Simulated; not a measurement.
## Sn, alloy series

Start from Sn (space group I4_1/amd, No. 141; a = 5.947 Å, c = 3.212 Å).

The other end (x = 1) is Cd (space group I4_1/amd, No. 141; a hypothetical phase, not in the database extracts checked): 25.81 Å³/atom, gap zero; this end may not be an ambient phase.

Cd replaces a fraction x of Sn; each row is one arrangement (x, atoms in the cell, starting space group or random), fully relaxed.

Calculations: PBE (PAW; 420 eV plane waves; spin-orbit coupling left out).

Notes on the quantities. mixing energy: to 0.01 eV only: unlike meshes or grids; against an end that may be hypothetical.

```json
[
 {"case": "base", "shortest interatomic distance": "3.080 Å", "mixing energy": "–", "density": "6.94 g/cm³"},
 {"case": "x(Cd) = 0.25, 8 atoms, C2/m (arrangement A)", "shortest interatomic distance": "3.012 Å", "mixing energy": "0.00 eV/atom", "density": "7.09 g/cm³"},
 {"case": "x(Cd) = 0.25, 8 atoms, C2/m (arrangement B)", "shortest interatomic distance": "3.012 Å", "mixing energy": "0.00 eV/atom", "density": "7.09 g/cm³"},
 {"case": "x(Cd) = 0.5, 6 atoms, Cm", "shortest interatomic distance": "2.987 Å", "mixing energy": "0.00 eV/atom", "density": "7.25 g/cm³"},
 {"case": "x(Cd) = 0.625, 8 atoms, Cm", "shortest interatomic distance": "2.987 Å", "mixing energy": "-0.01 eV/atom", "density": "7.24 g/cm³"},
 {"case": "x(Cd) = 0.75, 8 atoms, C2/m", "shortest interatomic distance": "2.946 Å", "mixing energy": "-0.04 eV/atom", "density": "7.56 g/cm³"},
 {"case": "x(Cd) = 0.875, 8 atoms, Amm2", "shortest interatomic distance": "2.944 Å", "mixing energy": "-0.06 eV/atom", "density": "7.78 g/cm³"}
]
```

These are small ordered cells, not random alloys; other orderings at the same x differ. Stability against distortions was not tested. Under x(Cd) = 0.5, 6 atoms, Cm and x(Cd) = 0.75, 8 atoms, C2/m the cell changed shape so far that it is another structure.
